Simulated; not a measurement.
Start of a relaxation of (SrSnO3)4/(KTaO3)4 cubic perovskite (001) superlattice on SrSnO3 (SrSnO3 held in this type, which need not be the stable form; untilted, as the cell's symmetry holds it, where a distortion can lie lower):

```
CELL_PARAMETERS angstrom
      4.10695     0.00000     0.00000
      0.00000     4.10695     0.00000
      0.00000     0.00000    32.31203
ATOMIC_POSITIONS crystal
  Sr 0.00000 0.00000 0.00000
  O  0.50000 0.50000 0.00000
  Sn 0.50000 0.50000 0.06355
  O  0.50000 0.00000 0.06355
  O  0.00000 0.50000 0.06355
  Sr 0.00000 0.00000 0.12710
  O  0.50000 0.50000 0.12710
  Sn 0.50000 0.50000 0.19065
  O  0.50000 0.00000 0.19065
  O  0.00000 0.50000 0.19065
  Sr 0.00000 0.00000 0.25421
  O  0.50000 0.50000 0.25421
  Sn 0.50000 0.50000 0.31776
  O  0.50000 0.00000 0.31776
  O  0.00000 0.50000 0.31776
  Sr 0.00000 0.00000 0.38131
  O  0.50000 0.50000 0.38131
  Sn 0.50000 0.50000 0.44486
  O  0.50000 0.00000 0.44486
  O  0.00000 0.50000 0.44486
  K  0.00000 0.00000 0.50736
  O  0.50000 0.50000 0.50736
  Ta 0.50000 0.50000 0.56881
  O  0.50000 0.00000 0.56881
  O  0.00000 0.50000 0.56881
  K  0.00000 0.00000 0.63026
  O  0.50000 0.50000 0.63026
  Ta 0.50000 0.50000 0.69171
  O  0.50000 0.00000 0.69171
  O  0.00000 0.50000 0.69171
  K  0.00000 0.00000 0.75315
  O  0.50000 0.50000 0.75315
  Ta 0.50000 0.50000 0.81460
  O  0.50000 0.00000 0.81460
  O  0.00000 0.50000 0.81460
  K  0.00000 0.00000 0.87605
  O  0.50000 0.50000 0.87605
  Ta 0.50000 0.50000 0.93750
  O  0.50000 0.00000 0.93750
  O  0.00000 0.50000 0.93750
```

The numbers are results of PBE (plane waves to 420 eV, PAW), not measurements. Scalar-relativistic, without spin–orbit coupling; the runs are not spin-polarised. Its k-point mesh 9×9×1, Fermi–Dirac width 0.05 eV.

Held fixed: cell quantities a, b, angles; free forces relaxed under 0.02 eV/Å.

Q: What does it relax into, and how much energy is released?

A: The energy falls by 1.316 eV, and the end has space group P4mm, which the start had and the run cannot lower.

```
CELL_PARAMETERS angstrom
      4.10695     0.00000     0.00000
      0.00000     4.10695     0.00000
      0.00000     0.00000    32.60594
ATOMIC_POSITIONS crystal
  Sr 0.00000 0.00000 0.00419
  O  0.50000 0.50000 0.99902
  Sn 0.50000 0.50000 0.06396
  O  0.50000 0.00000 0.05921
  O  0.00000 0.50000 0.05921
  Sr 0.00000 0.00000 0.13192
  O  0.50000 0.50000 0.12599
  Sn 0.50000 0.50000 0.19074
  O  0.50000 0.00000 0.18643
  O  0.00000 0.50000 0.18643
  Sr 0.00000 0.00000 0.25888
  O  0.50000 0.50000 0.25284
  Sn 0.50000 0.50000 0.31761
  O  0.50000 0.00000 0.31330
  O  0.00000 0.50000 0.31330
  Sr 0.00000 0.00000 0.38562
  O  0.50000 0.50000 0.37972
  Sn 0.50000 0.50000 0.44437
  O  0.50000 0.00000 0.43938
  O  0.00000 0.50000 0.43938
  K  0.00000 0.00000 0.50549
  O  0.50000 0.50000 0.50927
  Ta 0.50000 0.50000 0.56772
  O  0.50000 0.00000 0.57031
  O  0.00000 0.50000 0.57031
  K  0.00000 0.00000 0.63004
  O  0.50000 0.50000 0.63228
  Ta 0.50000 0.50000 0.69095
  O  0.50000 0.00000 0.69352
  O  0.00000 0.50000 0.69352
  K  0.00000 0.00000 0.75330
  O  0.50000 0.50000 0.75560
  Ta 0.50000 0.50000 0.81432
  O  0.50000 0.00000 0.81683
  O  0.00000 0.50000 0.81683
  K  0.00000 0.00000 0.87590
  O  0.50000 0.50000 0.87888
  Ta 0.50000 0.50000 0.93826
  O  0.50000 0.00000 0.94121
  O  0.00000 0.50000 0.94121
```
